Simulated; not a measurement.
Start from PbI2 in the CdI2 type structure (space group P-3m1, No. 164; a = 4.560 Å, c = 7.054 Å).

Levels (PAW): r2SCAN+rVV10 (500 eV, no SOC); HSE06 (420 eV, scalar-relativistic without spin-orbit coupling).

The geometry is relaxed with r2SCAN+rVV10.

| Item | Result |
|---|---|
| r2SCAN+rVV10 lowest conduction level above the VBM at special points | A 2.58 eV; Γ 2.82 eV; M 3.18 eV |

With HSE06 at the same geometry, the lowest conduction level above the VBM at special points becomes A 2.93 eV; Γ 3.19 eV; M 3.55 eV (r2SCAN+rVV10: A 2.58 eV; Γ 2.82 eV; M 3.18 eV).

Single points use the geometry relaxed with r2SCAN+rVV10. The hybrid gap comes from the SCF mesh plus the semilocal run's edge points and a few special points and is an upper bound. The levels and masses belong to the bands next to the band gap. Whether these cells are dynamically stable was not tested.
